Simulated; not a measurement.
The parent structure is NbN in the rock salt structure (space group Fm-3m, No. 225; a = 4.411 Å).

Calculations: Kohn–Sham DFT with the r2SCAN functional, run with PAW and 500 eV plane waves, without spin-orbit coupling.

Base values:

| Property | Result |
|---|---|
| Pressure | 0.0 GPa |
| Band gap | zero |

It is then changed as follows: every lattice vector is shortened by 0.72 %, atoms relaxed at fixed cell.

### Question
What does the calculation give for the pressure, energy relative to the base and band gap after the change?

### Answer
The pressure goes from zero to 7.3 GPa; the energy rises by 5.2 meV/atom; the band gap remains zero.

The cells carry an imposed strain or load. Stability against distortions was not tested. All final runs are without spin polarisation.
